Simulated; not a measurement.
```yaml
crystal:
  lattice:
    - [0.00010, 5.68275, 5.68205]
    - [5.68215, 0.00000, 5.68215]
    - [5.68205, 5.68275, 0.00010]
  atoms:
    - { symbol: Ga, position: [0.00460, 0.99540, 0.00460] }
    - { symbol: Ga, position: [0.00319, 0.00231, 0.49219] }
    - { symbol: Ga, position: [0.00460, 0.49540, 0.00460] }
    - { symbol: Ga, position: [0.00319, 0.50231, 0.49219] }
    - { symbol: Ga, position: [0.49219, 0.00231, 0.00319] }
    - { symbol: Ga, position: [0.49983, 0.00017, 0.49983] }
    - { symbol: Ga, position: [0.49219, 0.50231, 0.00319] }
    - { symbol: Ga, position: [0.49983, 0.50017, 0.49983] }
    - { symbol: P, position: [0.12503, 0.12497, 0.12503] }
    - { symbol: As, position: [0.12484, 0.12505, 0.62505] }
    - { symbol: P, position: [0.12503, 0.62497, 0.12503] }
    - { symbol: As, position: [0.12484, 0.62505, 0.62505] }
    - { symbol: As, position: [0.62505, 0.12505, 0.12484] }
    - { symbol: As, position: [0.62528, 0.12472, 0.62528] }
    - { symbol: As, position: [0.62505, 0.62505, 0.12484] }
    - { symbol: As, position: [0.62528, 0.62472, 0.62528] }
```

The mixing enthalpy is taken against the end members in the zinc blende type, relaxed in the same cell and mesh.

The numbers are results of PBE (plane waves to 420 eV, PAW), not measurements. No spin–orbit coupling; PBE gaps are too small against experiment. Its k-point mesh 4×4×4, Fermi–Dirac width 0.01 eV.

Question: Give the composition and order of this alloy cell, and its volume, bond lengths, mixing enthalpy and gap.

Answer: A 16-atom cell of Ga(P,As) started in the zinc blende structure, site fractions P 0.250, As 0.750, short-range order -0.11 in the first shell of the mixed sites (0 is random, a negative value favours unlike neighbours), space group Amm2 at the end, an ordered arrangement that its symmetry holds.
* **volume per atom**: 22.93 Å³
* **As–Ga bonds**: 2.474 Å on average, from 2.460 to 2.491 (24)
* **Ga–P bonds**: 2.420 Å on average, from 2.409 to 2.431 (8)
* **mixing enthalpy per site of the mixed sublattice**: 15 meV
* **departure of the mean lattice parameter from Vegard's line**: under 0.15 %, inside the noise of the relaxations
* **PBE gap over the mesh and listed points off it**: 0.45 eV
